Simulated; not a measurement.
Start from GaN in the zinc blende structure (space group F-43m, No. 216; a = 4.498 Å).

The change: every Ga is replaced by Al, then cell and atoms are relaxed.

Levels (PAW): PBEsol (420 eV, no SOC); PBEsol+SOC (420 eV, with spin-orbit coupling).

The geometry is relaxed with PBEsol.

| Item | Result |
|---|---|
| PBEsol lowest conduction level above the VBM at special points | X 3.19 eV; Γ 4.06 eV; K 5.04 eV; U 5.04 eV |
| PBEsol electron mass | 0.52 mₑ along k, 0.32 mₑ across (at X) |
| PBEsol smallest direct gap | 4.06 eV |

Problem. Predict the lowest conduction level above the VBM at special points, valence-band top at Γ, electron mass and smallest direct gap from PBEsol+SOC.

Solution. The lowest conduction level above the VBM at special points becomes X 3.19 eV; Γ 4.05 eV; K 5.03 eV; U 5.03 eV (PBEsol: X 3.19 eV; Γ 4.06 eV; K 5.04 eV; U 5.04 eV); the valence-band top at Γ (three highest Kramers pairs, from the VBM) is 0.00, 0.00, -0.02 eV; the electron mass stays 0.52 mₑ along k, 0.32 mₑ across (at X); the smallest direct gap stays essentially unchanged (4.06 eV against 4.05 eV).

Single points use the geometry relaxed with PBEsol. Differences between runs with and without spin-orbit coupling are approximate. Effective masses come from finite differences of ±0.01 Å⁻¹. Along k means along the line from Γ to the band edge. No phonon test of stability was made. This is not the structure that AlN has at room temperature and ambient pressure. This is not the structure that GaN has at room temperature and ambient pressure.
